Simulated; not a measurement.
## SiS2, response to strain

The reference is SiS$_{2}$ (space group Ibam, No. 72; a = 6.019 Å, b = 9.396 Å, c = 5.545 Å; made of chains). Axes: x, y, z lie along a, b, c of the conventional cell.

Strains are applied to the cell and any free atomic positions relax.

Computed with PBEsol (plane waves to 420 eV, PAW, scalar-relativistic without spin-orbit coupling).

```
variant                           band gap  shortest interatomic distance  smallest direct gap
------------------------------  ----------  -----------------------------  -------------------
base                               2.80 eV                        2.139 Å              2.94 eV
isotropic strain −2.34 %           2.67 eV                        2.130 Å              2.80 eV
isotropic strain +1.51 %        (withheld)                        2.145 Å           (withheld)
uniaxial strain ε_yy = +0.32 %     2.81 eV                        2.139 Å              2.95 eV
```

Q: Complete the table.

A: 
- isotropic strain +1.51 %, band gap: 2.88 eV
- isotropic strain +1.51 %, smallest direct gap: 3.02 eV

Whether these cells are dynamically stable was not tested. No dispersion term is included in the PBEsol runs.

The program is a quantum-chemistry and plane-wave code.
